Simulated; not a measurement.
Data:

```
ZnS
1.0
    3.74090     0.00000     0.00000
   -1.87045     3.23972     0.00000
    0.00000     0.00000     6.13478
Zn S
2 2
Direct
  0.66667   0.33333   0.99963
  0.33333   0.66667   0.49963
  0.66667   0.33333   0.62557
  0.33333   0.66667   0.12557
```

Wurtzite ZnS, compressed by the same fraction along every axis, to a pressure of about 6.8 GPa. The cell was held fixed and only the atoms were relaxed. No spin polarisation.

Level of theory: Kohn–Sham DFT with the PBE functional, run with PAW and 420 eV plane waves, no SOC. Settings: 10×10×5 k-points, 0.05 eV Fermi–Dirac smearing.

### Question
Predict the electron mass (principal values).

### Answer
0.17, 0.20, 0.20 mₑ.

### Question
Predict the gap character.

### Answer
Direct at Γ.

Masses are band curvatures over ±0.01 Å⁻¹ around the edge. Each relaxation kept the symmetry of its starting cell; stability was not tested.
